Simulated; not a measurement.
A 72-atom cell of F on the O site in alpha quartz, charge −1, off equilibrium (a step of a relaxation). These are PBE, PAW (plane waves to 420 eV) values and carry that method's errors. 2×2×2 Γ-centred k-points, no spin polarisation. The relaxation began from the geometry relaxed at the charge before, with small random moves.

```
72
Lattice="10.042 0.000 0.000 -5.021 8.697 0.000 0.000 0.000 11.019" Properties=species:S:1:pos:R:3 pbc="T T T"
Si    -0.941     2.046     1.899
Si     2.377     0.115     3.705
Si     1.325     2.188    -0.102
F     -1.708     3.928     3.685
O      0.279     1.439     0.825
O      1.377     1.243     4.301
O      0.739     3.736     4.844
O      3.364     0.710     2.556
O      2.745     2.497     0.667
Si    -1.199     2.013     7.343
Si     2.466    -0.017     9.075
Si     1.274     2.347     5.484
O     -1.110     3.183     8.473
O      0.245     1.792     6.625
O      1.575     1.192     9.647
O      0.795     3.620    10.306
O      3.426     0.617     7.925
O      2.737     2.562     6.188
Si    -3.661     6.455     1.893
Si    -0.211     4.540     3.782
Si    -1.194     6.614    -0.029
O     -3.510     7.600     3.041
O     -2.246     6.199     1.137
O     -0.740     5.943     4.441
O     -1.743     8.285     4.967
O      0.666     4.986     2.468
O      0.263     6.872     0.641
Si    -3.751     6.399     7.319
Si    -0.164     4.299     9.187
Si    -1.176     6.918     5.637
O     -3.556     7.568     8.437
O     -2.347     6.186     6.522
O     -1.119     5.420     9.882
O     -1.655     7.991    10.248
O      0.745     5.006     8.022
O      0.133     7.189     6.553
Si     3.843     2.065     1.784
Si     7.440    -0.037     3.542
Si     6.438     2.220     0.018
O      3.980     3.262     2.891
O      5.286     1.774     1.105
O      6.503     1.117     4.252
O      5.843     3.636     4.792
O      8.371     0.518     2.377
O      7.866     2.474     0.686
Si     3.852     2.048     7.267
Si     7.502    -0.052     9.250
Si     6.362     2.228     5.420
O      4.010     3.188     8.430
O      5.260     1.752     6.523
O      6.497     1.043     9.887
O      5.900     3.594    10.295
O      8.398     0.618     8.058
O      7.775     2.431     6.196
Si     1.282     6.348     1.807
Si     4.918     4.342     3.660
Si     3.855     6.574     0.043
O      1.424     7.498     2.950
O      2.731     6.056     1.109
O      3.935     5.424     4.373
O      3.326     7.988     4.747
O      5.893     5.078     2.595
O      5.272     6.855     0.776
Si     1.272     6.425     7.425
Si     4.954     4.290     9.184
Si     3.737     6.605     5.474
O      1.594     7.424     8.652
O      2.586     6.119     6.524
O      4.016     5.417     9.906
O      3.439     7.986    10.379
O      5.893     5.002     8.047
O      5.130     6.859     6.282
```

Question: Which atoms (counted from 1) feel the largest forces, and how much energy is released from this step to the end of the relaxation?

Answer: 
```csv
atom,Fx,Fy,Fz,size (eV/Å)
Si20,-0.68,-0.51,-0.30,0.90
O5,-0.66,-0.18,0.53,0.86
O44,0.38,0.42,-0.30,0.64
O24,0.62,0.09,-0.08,0.63
Si30,-0.17,-0.49,-0.20,0.55
Si1,-0.09,-0.21,-0.47,0.52
```
From this step on, relaxation lowers the energy by 0.95 eV.
